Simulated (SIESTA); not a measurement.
## A short convergence ladder for InP (R3m, 2 atoms in the cell)

```yaml
crystal:
  lattice:
    - [0.00000, 2.92619, 2.92619]
    - [2.92619, 0.00000, 2.92619]
    - [2.92619, 2.92619, 0.00000]
  atoms:
    - { symbol: In, position: [0.00493, 0.00493, 0.00493] }
    - { symbol: P, position: [0.25000, 0.25000, 0.25000] }
```

Base method: LDA PW92, numerical atomic orbitals DZP, PseudoDojo LDA standard norm-conserving potentials (rewritten from UPF to PSML) in SIESTA 5.4.2.

Base settings: XC.functional = LDA; XC.authors = PW92; potentials = PseudoDojo LDA standard; PAO.BasisSize = DZP; PAO.EnergyShift = 0.01 Ry; MeshCutoff = 350 Ry; kgrid.MonkhorstPack = 7 7 7; OccupationFunction = FD; ElectronicTemperature = 20 meV; MaxSCFIterations = 150.

**The width of Fermi-Dirac smearing**

The mesh stays at the base's, so the ladder's end is converged at best in this setting alone.

Only quantities that move along the ladder and can be compared are tabulated.

```csv
ElectronicTemperature,free energy less the last step's (meV/atom),pressure (GPa),largest difference of a force vector from the last step's (eV/Å),gap on the mesh (eV)
1000 meV,-396.36,2.64,0.079,0.731
500 meV,-37.35,-0.74,0.026,0.679
200 meV,-0.74,-1.34,0.002,0.663
100 meV,0.00,-1.39,0.000,0.662
```

Widest ElectronicTemperature that holds the gap on the mesh within 0.01 eV of the last step, with all finer ones: 200 meV; the step before is off by 0.017 eV.

Widest ElectronicTemperature that holds the free energy within 5 meV/atom of the last step, with all finer ones: 200 meV; the step before is off by 37 meV/atom.

Widest ElectronicTemperature that holds the forces within 0.01 eV/Å of the last step, with all finer ones: 200 meV; the step before is off by 0.026 eV/Å.

On the base run: the starting cell has typed, rounded lattice constants, without a prior relaxation at this level. Its lattice was rescaled by up to half a per cent. One atom was moved a little off its site on purpose. Values carry the incompleteness of an atom-centred basis.
